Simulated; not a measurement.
The program is run on a (110) slab of NiAl (cut from a parent of space group no. 221; 6 atoms in the cell), and the run fails. The aim is a self-consistent single point with DFT, PBE, plane waves, default PAW files.

Input as run:

Input:
```yaml
crystal:
  lattice:
    - [2.93855200, 0.00000000, 0.00000000]
    - [0.00000000, 4.15574000, 0.00000000]
    - [0.00000000, 0.00000000, 18.08710000]
  atoms:
    - { symbol: Al, position: [0.50000000, 0.43181800, 0.38701600] }
    - { symbol: Al, position: [0.50000000, 0.93181800, 0.50000300] }
    - { symbol: Al, position: [0.50000000, 0.43181800, 0.61298400] }
    - { symbol: Ni, position: [0.00000000, 0.93181800, 0.38701600] }
    - { symbol: Ni, position: [0.00000000, 0.43181800, 0.50000300] }
    - { symbol: Ni, position: [0.00000000, 0.93181800, 0.61298400] }
kpoints:
  mp_grid: { grid: [9, 7, 1] }
hamiltonian:
  xc: pbe
  pseudopotentials: { kind: paw }
efield:
  axis: 3
  dipole_correction: true
scf:
  occupations: { method: fermi_dirac, width: 0.1 eV }
  max_iter: 4
output:
  forces: true
  eigenvalues: true
```

Output (repeated stretches shortened):

```
SCF iter   1: F=—  HF=-19133.042025 eV  |F-HF|=—  |Δ(HF+E_count)|=         —  Δρ=4.38e-3  dr2=7.74e-2  ethr=1.77e-3  p=0.000 e·Å  D=2.74e-6 V/Å  ΔV_dip=-0.00 eV  dr2_dipole=6.05e-8  V_vac-E_F(+/−)=4.76/4.76 eV  ⟨swp⟩=9.5  Hψ=3774  notcnv=0
all-band conjugate gradients solve this SCF's bands
efield: sawtooth ramp at fractional position 0.9500 (placed from the atoms, in the widest stretch of the axis that holds none …
   [... lines left out ...]
SCF iter   3: F=—  HF=-19133.041442 eV  |F-HF|=—  |Δ(HF+E_count)|=   1.56e-4  Δρ=2.29e-3  dr2=8.10e-3  ethr=2.63e-5  p=-0.000 e·Å  D=-7.06e-6 V/Å  ΔV_dip=0.00 eV  dr2_dipole=3.16e-9  V_vac-E_F(+/−)=4.81/4.81 eV  ⟨swp⟩=6.7  Hψ=5128  notcnv=0
SCF iter   4: F=—  HF=-19133.040803 eV  |F-HF|=—  |Δ(HF+E_count)|=   6.39e-4  Δρ=3.34e-4  dr2=5.05e-4  ethr=1.28e-5  p=-0.000 e·Å  D=-3.26e-6 V/Å  ΔV_dip=0.00 eV  dr2_dipole=1.86e-10  V_vac-E_F(+/−)=4.82/4.82 eV  ⟨swp⟩=4.8  Hψ=4463  notcnv=0
Error: did not converge after 4 iterations: dr2 = 5.05e-4 (threshold 1.00e-7), under the density mixer `msr1`, which `scf.mixing.algorithm: auto` chose by the deck's other keys (type `scf.mixing.algorithm: msr1` to keep it); raise `scf.max_iter`, which need not help a stalled SCF, or adjust the mixing (`scf.mixing`) or, under a smearing, its width (`scf.occupations.width`, in either direction: another width is another result); this SCF holds its density and magnetisation to the symmetry operations that it keeps, and cannot end on a state that breaks one of them: if the state sought breaks one, re-run with `crystal.symmetry.detect: false`, without `crystal.symmetry.time_reversal: [...]
```

Question: What is wrong, and how is it fixed?

Answer: The fault is an iteration limit that is too low. The loop is cut before its threshold is met, so whatever is printed at the end is not self-consistent. To fix it, raise the limit, or leave it to the default. The run ended unconverged after 4 iterations.

An input that runs soundly differs in these lines (not the only fix; some lines may just follow from the change or write a value another way):
```diff
-  max_iter: 4
```

With that input, the run converged in 8 iterations: free energy E − TS (on the zero of these files) -19133.0408 eV; Fermi level (on the code's own zero) 1.35 eV; largest force (vector length) 0.701 eV/Å (DFT, PBE, plane waves, default PAW files).

On the sound input: the starting cell has typed, rounded lattice constants, without a prior relaxation at this level. The slab is cut from that crystal, and its faces are unrelaxed. Its lattice was rescaled in the plane by a random factor within 2.5 % of one. Spin polarisation is off.
